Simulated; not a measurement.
Take Ca in the fcc (Cu type) structure (space group Fm-3m, No. 225; a = 5.4552 Å) as the base.

It is then changed as follows: full substitution Ca → Eu; the structure is relaxed again.

Levels (PAW): PBEsol (420 eV, without spin-orbit coupling); r2SCAN (500 eV, no spin-orbit coupling).

The geometry is relaxed with PBEsol.

* **PBEsol magnetic state**: ferromagnetic
* **PBEsol pressure**: 0.0 GPa
* **PBEsol largest site moment**: 7.14 μB

Q: How does going to r2SCAN change the magnetic state, pressure and largest site moment?

A: The magnetic state remains ferromagnetic; the pressure goes from zero to 1.9 GPa; the largest site moment grows by 0.18 μB, from 7.14 μB to 7.32 μB.

The magnetic state is the one reached from the starting moments; the real material's order can differ, and small cells can't hold many antiferromagnetic ones. The state of the 4f shell was not checked for lower solutions. Single points use the geometry relaxed with PBEsol. Their cutoffs differ, which shifts pressures a little. Stability against distortions was not tested. For Eu in this form, whether it has been made was not checked. This is not the structure that Eu has at room temperature and ambient pressure.
